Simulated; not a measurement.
(Zn,Mg)(S,Se): Mg₅Zn₃S₃Se₅

A 16-atom cell of (Zn,Mg)(S,Se) started in the zinc blende structure, site fractions Zn 0.375, Mg 0.625, S 0.375, Se 0.625, short-range order -0.07 among the nearest mixed sites (0 is random, a negative value favours unlike neighbours), space group Cm at the end.

The mixing enthalpy is taken against the end members in the zinc blende type (which need not be the stable form of MgS and MgSe), relaxed in the same cell and mesh.

These are PBE (plane waves to 420 eV, PAW) values and carry that method's errors. Spin–orbit coupling is left out; PBE gaps are too small against experiment. Its k-point mesh 4×4×4, Fermi–Dirac width 0.01 eV.

The volume per atom is 24.22 Å³. The Mg–Se bonds is 2.555 Å on average, from 2.521 to 2.595 (13). The Se–Zn bonds comes out as 2.504 Å on average, from 2.470 to 2.516 (7), the Mg–S bonds is 2.485 Å on average, from 2.456 to 2.546 (7) and the S–Zn bonds comes out as 2.417 Å on average, from 2.391 to 2.443 (5). The mixing enthalpy per site of the first mixed sublattice is 53 meV and the departure of the mean lattice parameter from Vegard's line is under 0.15 %, inside the noise of the relaxations. The PBE gap over the mesh and listed points off it comes out as 1.86 eV.

```xyz
16
Lattice="0.0043 5.7873 5.7873 5.7884 0.0025 5.7891 5.7884 5.7891 0.0025" Properties=species:S:1:pos:R:3 pbc="T T T"
Zn     0.0528     0.0343     0.0343
Zn     2.8950     2.8159    -0.0084
Zn     2.8950    -0.0084     2.8159
Mg     5.7929     2.8943     2.8943
Mg    -0.0368     2.8522     2.8522
Mg     2.9369     5.8353     2.9477
Mg     2.9369     2.9477     5.8353
Mg     5.6935     5.7947     5.7947
S      1.4882     1.4110     1.4110
Se     4.3329     4.3451     1.3784
Se     4.3329     1.3784     4.3451
Se     7.3002     4.3535     4.3535
Se     1.4129     4.3621     4.3621
S      4.3150     7.2794     4.3781
S      4.3150     4.3781     7.2794
Se     7.2429     7.2211     7.2211
```
